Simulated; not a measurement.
A self-consistent single point of NiSi₂ (I4mm, 3 atoms in the cell) with the unnamed code.

Computed with PBE (plane waves, PAW; the unnamed code).

The change in words: lattice scaled by 0.98; basis.ecutwfc: 420 eV → 1010 eV. Reference geometry:
```
NiSi2
1.0
    0.00000     2.69688     2.69688
    2.69688     0.00000     2.69688
    2.69688     2.69688     0.00000
Si Ni
2 1
Direct
  0.25000   0.25000   0.25000
  0.75000   0.75000   0.75000
  0.00927   0.00927   0.99073
```

Reference input (self-consistent single point, DFT, PBE, plane waves, default PAW files): basis.ecutwfc = 420 eV; kpoints.mp_grid.grid = 11 11 11; hamiltonian.xc = pbe; hamiltonian.pseudopotentials = {kind: paw} (the program's default PAW files); scf.occupations.method = gaussian; scf.occupations.width = 0.1 eV. This run's input differs from it in these lines:

Unnamed-code input:
```diff
@@ -3,5 +3,5 @@
   lattice:
-    - [0.000000, 2.696885, 2.696885]
-    - [2.696885, 0.000000, 2.696885]
-    - [2.696885, 2.696885, 0.000000]
+    - [0.000000, 2.642947, 2.642947]
+    - [2.642947, 0.000000, 2.642947]
+    - [2.642947, 2.642947, 0.000000]
   atoms:
@@ -11,3 +11,3 @@
 basis:
-  ecutwfc: 420.0
+  ecutwfc: 1010.0
 kpoints:
```

The program printed (abridged):

```
SCF iter   1: F=—  HF=-7112.238652 eV  |F-HF|=—  |Δ(HF+E_count)|=         —  Δρ=1.16e-2  dr2=3.48e-2  ethr=1.77e-3  ⟨swp⟩=5.0  Hψ=11025  notcnv=0
all-band conjugate gradients solve this SCF's bands
preconditioner: auto → Kerker (q_TF=auto, 2.573 Å⁻¹)
SCF iter   2: F=—  HF=-7112.235565 eV  |F-HF|=—  |Δ(HF+E_count)|=   3.09e-3  Δρ=3.17e-3  dr2=3.59e-3  ethr=1.34e-4  ⟨swp⟩=2.0  Hψ=3591  notcnv=0  defer=6
   [... lines left out ...]
SCF iter   4: F=—  HF=-7112.235237 eV  |F-HF|=—  |Δ(HF+E_count)|=   1.67e-5  Δρ=4.27e-4  dr2=6.20e-5  ethr=2.25e-6  ⟨swp⟩=2.5  Hψ=3264  notcnv=0  defer=6
SCF iter   5: F=—  HF=-7112.235272 eV  |F-HF|=—  |Δ(HF+E_count)|=   3.45e-5  Δρ=1.46e-4  dr2=8.33e-6  ethr=2.39e-7  ⟨swp⟩=2.2  Hψ=2722  notcnv=0  defer=6
SCF iter   6: F=—  HF=-7112.235276 eV  |F-HF|=—  |Δ(HF+E_count)|=   3.70e-6  Δρ=5.75e-5  dr2=1.30e-6  ethr=3.20e-8  ⟨swp⟩=2.2  Hψ=2865  notcnv=0  defer=6
SCF iter   7: F=-7112.235276 eV  HF=-7112.235276 eV  |F-HF|=4.08e-8  |Δ(HF+E_count)|=   7.98e-8  Δρ=1.29e-5  dr2=6.24e-8  ethr=3.85e-10  ⟨swp⟩=3.6  Hψ=8743  notcnv=0
SCF 1 converged in 7 iterations: F = -7112.235276 eV  dr2 = 6.24e-8
Free energy (F): -7112.235276 eV
Internal energy: -7112.229909 eV  (E = F + TS)
E sigma→0 (E₀):  -7112.232592 eV
Entropy (-TS):   -0.005367 eV (-1.789 meV/atom)
Fermi energy:    14.607853 eV
--- Forces (eV/Å), atoms counted from 1 ---
  atom   1  Si     0.00000000    -0.00000000     0.32254708
  atom   2  Si     0.00000000     0.00000000     0.32254708
  atom   3  Ni    -0.00000000     0.00000000    -0.64512006
--- Stress (GPa, compression-positive) ---
       16.184083       0.000000       0.000000
        0.000000      16.184083       0.000000
        0.000000       0.000000      15.958218
  P = ⅓ Tr σ = 16.1088 GPa (161.088 kbar)
  The stress holds the Pulay correction. Without it, at fixed plane waves, as pw.x and ABINIT print it: P = 16.1078 GPa
```

The run converged in 7 iterations. Against the reference run the free energy goes up by 47.2 meV/atom, the pressure goes from 4.59 to 16.11 GPa and the largest force goes from 0.520 to 0.645 eV/Å.

The starting cell has typed, rounded lattice constants, without a prior relaxation at this level. Its lattice was rescaled by up to half a per cent. One atom was moved a little off its site on purpose. For this run, on top of that: lattice scaled by 0.98. Spin polarisation is off. The unnamed code's pressure includes its estimate of the finite-basis (Pulay) stress.
